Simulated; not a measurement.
MnGe under a change: Mn → Cd

Start from MnGe (space group P2_13, No. 198; a = 4.680 Å; ferromagnetic; a cell from a computed database, its experimental status unchecked).

Perturbation: Cd takes the place of Mn on all its sites, then cell and atoms are relaxed.

The values are results of PBEsol (plane waves to 420 eV, PAW, spin-orbit coupling left out), earlier PAW set, not measurements. k-mesh 9×9×9 (Γ-centred); smearing 0.05 eV (Fermi–Dirac), for the changed cell.

| quantity | base | changed | shift |
|---|---|---|---|
| volume per atom | 12.81 Å³ | 20.65 Å³ | +7.84 Å³ |
| space group | P2_13 (No. 198) | P2_13 (No. 198) | – |
| band gap | zero | zero | – |

Final structure:

```
CELL_PARAMETERS angstrom
      5.48719     0.00000     0.00000
      0.00000     5.48719     0.00000
      0.00000     0.00000     5.48719
ATOMIC_POSITIONS crystal
  Cd 0.65961 0.15961 0.34039
  Cd 0.84039 0.84039 0.84039
  Cd 0.15961 0.34039 0.65961
  Cd 0.34039 0.65961 0.15961
  Ge 0.34938 0.84938 0.65062
  Ge 0.15062 0.15062 0.15062
  Ge 0.84938 0.65062 0.34938
  Ge 0.65062 0.34938 0.84938
```

The magnetic state is the one reached from the starting moments; the real material's order can differ, and small cells can't hold many antiferromagnetic ones. No phonon test of stability was made. As relaxed here, CdGe is a hypothetical phase, not in the database extracts checked. Spin-polarised in the final run: base; the other runs are not.

The program is a code for electronic structure.
